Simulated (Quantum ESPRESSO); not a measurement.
# Worked example: self-consistent single point of MnO (Fm-3m, 2 atoms in the cell) in Quantum ESPRESSO

Method: PBE, SSSP 1.1.2 precision (PBE) pseudopotentials (plane waves; Quantum ESPRESSO 7.5).

The input file:

```fortran
&control
   calculation = 'scf',
   prefix = 'MnO',
   outdir = './tmp/',
   pseudo_dir = './',
   tprnfor = .true.,
   tstress = .true.,
/
&system
   ibrav = 0,
   nat = 2,
   ntyp = 2,
   ecutwfc = 65,
   ecutrho = 520,
   occupations = 'smearing',
   smearing = 'marzari-vanderbilt',
   degauss = 0.0073499,
   nspin = 2,
   starting_magnetization(1) = 0.267,
/
&electrons
   conv_thr = 1.0e-11,
   mixing_beta = 0.4,
/
ATOMIC_SPECIES
Mn    54.9380  mn_pbe_v1.5.uspp.F.UPF
O     15.9990  O.pbe-n-kjpaw_psl.0.1.UPF
ATOMIC_POSITIONS bohr
Mn    0.00000000    0.00000000    0.00000000
O     4.27570567    4.27570567    4.27570567
K_POINTS automatic
9 9 9  0 0 0
CELL_PARAMETERS angstrom
   0.00000000     2.26260600     2.26260600
   2.26260600     0.00000000     2.26260600
   2.26260600     2.26260600     0.00000000
```

The program printed (abridged):

```
     file O.pbe-n-kjpaw_psl.0.1.UPF: wavefunction(s)  2P renormalized
     Message from routine setup:
     using ibrav=0 with symmetry is DISCOURAGED, use correct ibrav instead
     G-vector sticks info
     --------------------
     sticks:   dense  smooth     PW     G-vecs:    dense   smooth      PW
     Sum        1303     649    199                31139    11017    1917

     bravais-lattice index     =            0
     lattice parameter (alat)  =       6.0468  a.u.
     unit-cell volume          =     156.3340 (a.u.)^3
     number of atoms/cell      =            2
     number of atomic types    =            2
     number of electrons       =        21.00
     number of Kohn-Sham states=           15
     kinetic-energy cutoff     =      65.0000  Ry
     charge density cutoff     =     520.0000  Ry
     scf convergence threshold =      1.0E-11
     mixing beta               =       0.4000
     number of iterations used =            8  plain     mixing
     Exchange-correlation= SLA  PW   PBX  PBC
                           (   1   4   3   4   0   0   0)

     crystal axes: (cart. coord. in units of alat)
               a(1) = (   0.000000   0.707107   0.707107 )
               a(2) = (   0.707107   0.000000   0.707107 )
               a(3) = (   0.707107   0.707107   0.000000 )

     reciprocal axes: (cart. coord. in units 2 pi/alat)
               b(1) = ( -0.707107  0.707107  0.707107 )
               b(2) = (  0.707107 -0.707107  0.707107 )
               b(3) = (  0.707107  0.707107 -0.707107 )

     ./mn_pbe_v1.5.uspp.F.UPF
     Pseudo is Ultrasoft + core correction, Zval = 15.0
     Using radial grid of  859 points,  6 beta functions with:
     Q(r) pseudized with  8 coefficients,  rinner =    0.950   0.950   0.950
                                                       0.950   0.950

     ./O.pbe-n-kjpaw_psl.0.1.UPF
     Pseudo is Projector augmented-wave + core cor, Zval =  6.0
     Shape of augmentation charge: BESSEL
     Using radial grid of 1095 points,  4 beta functions with:
     Q(r) pseudized with 0 coefficients

     atomic species   valence    mass     pseudopotential
     Mn               15.00    54.93800     Mn( 1.00)
     O                 6.00    15.99900     O ( 1.00)

     Starting magnetic structure
     atomic species   magnetization
     Mn              0.267
     O               0.000

     48 Sym. Ops., with inversion, found

   Cartesian axes

     site n.     atom                  positions (alat units)
         1        Mn     tau(   1) = (   0.0000000   0.0000000   0.0000000  )
         2        O      tau(   2) = (   0.7071068   0.7071068   0.7071068  )

     number of k points=    35  Marzari-Vanderbilt smearing, width (Ry)=  0.0073
                       cart. coord. in units 2pi/alat
        k(    1) = (   0.0000000   0.0000000   0.0000000), wk =   0.0013717
        k(    2) = (   0.0785674   0.0785674  -0.0785674), wk =   0.0109739
        k(    3) = (   0.1571348   0.1571348  -0.1571348), wk =   0.0109739
   [... 32 lines left out ...]

     Dense  grid:    31139 G-vectors     FFT dimensions: (  45,  45,  45)

     Smooth grid:    11017 G-vectors     FFT dimensions: (  32,  32,  32)

     Initial potential from superposition of free atoms

     starting charge      20.4999, renormalised to      21.0000

     Self-consistent Calculation

     iteration #  1     ecut=    65.00 Ry     beta= 0.40
     Davidson diagonalization with overlap
     ethr =  1.00E-02,  avg # of iterations =  2.6

     total energy              =    -252.60718392 Ry
     estimated scf accuracy    <       0.77301246 Ry

     total magnetization       =     4.44 Bohr mag/cell
     absolute magnetization    =     4.44 Bohr mag/cell

     iteration #  2     ecut=    65.00 Ry     beta= 0.40
     Davidson diagonalization with overlap
     ethr =  3.68E-03,  avg # of iterations =  2.4

     total energy              =    -252.78068614 Ry
     estimated scf accuracy    <       0.60283010 Ry

     total magnetization       =     4.14 Bohr mag/cell
     absolute magnetization    =     4.14 Bohr mag/cell

     iteration #  3     ecut=    65.00 Ry     beta= 0.40
     Davidson diagonalization with overlap
     ethr =  2.87E-03,  avg # of iterations =  1.5

     total energy              =    -252.90219858 Ry
     estimated scf accuracy    <       0.02661794 Ry

     total magnetization       =     4.77 Bohr mag/cell
     absolute magnetization    =     4.77 Bohr mag/cell

   [... 9 blocks of this kind left out ...]

     iteration # 13     ecut=    65.00 Ry     beta= 0.40
     Davidson diagonalization with overlap
     ethr =  1.76E-12,  avg # of iterations =  2.3

     negative rho (up, down):  0.000E+00 1.924E-04

     total energy              =    -252.90971713 Ry
     estimated scf accuracy    <          2.3E-10 Ry

     total magnetization       =     4.87 Bohr mag/cell
     absolute magnetization    =     4.87 Bohr mag/cell

     iteration # 14     ecut=    65.00 Ry     beta= 0.40
     Davidson diagonalization with overlap
     ethr =  1.10E-12,  avg # of iterations =  1.9

     negative rho (up, down):  0.000E+00 1.924E-04

     Magnetic moment per site  (integrated on atomic sphere of radius R)
     atom   1 (R=0.292)  charge= 12.6488  magn=  4.1543
     atom   2 (R=0.292)  charge=  5.9829  magn=  0.2303

     End of self-consistent calculation

 ------ SPIN UP ------------

          k = 0.0000 0.0000 0.0000 (  1411 PWs)   bands (ev):

   -69.3282 -38.0547 -38.0547 -38.0547  -7.4349   8.8822   8.8822   8.8822
     9.2280   9.2280   9.2280   9.7165   9.7165  11.6405  26.1923

          k = 0.0786 0.0786-0.0786 (  1393 PWs)   bands (ev):

   -69.3277 -38.0605 -38.0554 -38.0554  -7.3413   7.8656   8.2513   8.2513
     9.3546   9.3546   9.5053  10.3577  10.3577  12.4880  24.7653

   [... 33 blocks of this kind left out ...]

 ------ SPIN DOWN ----------

          k = 0.0000 0.0000 0.0000 (  1411 PWs)   bands (ev):

   -64.2936 -33.1283 -33.1283 -33.1283  -7.0029   9.2594   9.2594   9.2594
    12.9894  13.3196  13.3196  13.3196  13.8970  13.8970  26.8813

          k = 0.0786 0.0786-0.0786 (  1393 PWs)   bands (ev):

   -64.2929 -33.1360 -33.1292 -33.1292  -6.9125   8.5545   9.0473   9.0473
    13.3310  13.4515  13.4515  13.7769  14.1682  14.1682  25.9648

   [... 33 blocks of this kind left out ...]

     the Fermi energy is    12.3810 ev

!    total energy              =    -252.90971713 Ry
     estimated scf accuracy    <          6.6E-12 Ry
     smearing contrib. (-TS)   =      -0.00012591 Ry
     internal energy E=F+TS    =    -252.90959122 Ry

     The total energy is F=E-TS. E is the sum of the following terms:
     one-electron contribution =    -113.63546365 Ry
     hartree contribution      =      67.33858695 Ry
     xc contribution           =     -34.21788126 Ry
     ewald contribution        =    -162.87380713 Ry
     one-center paw contrib.   =      -9.52102613 Ry

     total magnetization       =     4.87 Bohr mag/cell
     absolute magnetization    =     4.87 Bohr mag/cell

     convergence has been achieved in  14 iterations

     negative rho (up, down):  0.000E+00 1.924E-04

     Forces acting on atoms (cartesian axes, Ry/au):

     atom    1 type  1   force =     0.00000000    0.00000000    0.00000000
     atom    2 type  2   force =    -0.00000000   -0.00000000   -0.00000000

     Total force =     0.000000     Total SCF correction =     0.000000

     negative rho (up, down):  0.000E+00 1.924E-04
          total   stress  (Ry/bohr**3)                   (kbar)     P=      -62.54
  -0.00042511  -0.00000000  -0.00000000          -62.54       -0.00       -0.00
  -0.00000000  -0.00042511  -0.00000000           -0.00      -62.54       -0.00
  -0.00000000  -0.00000000  -0.00042511           -0.00       -0.00      -62.54

   JOB DONE.
```

The run converged in 14 iterations.

The starting cell comes from a database of computed structures (which also holds hypothetical and non-ambient phases and stackings), without a prior relaxation at this level. Its lattice was rescaled by a random factor within 2.5 % of one. With one magnetic atom in the cell only a parallel (ferromagnetic) order is possible, whereas MnO's ground state is an antiferromagnetic insulator, which needs a larger cell. The energy, moment and bands here belong to the ferromagnetic state. With a pressure of about -6 GPa the cell is away from its equilibrium volume at this level.

Cost on one core of a shared machine: roughly 60 s.
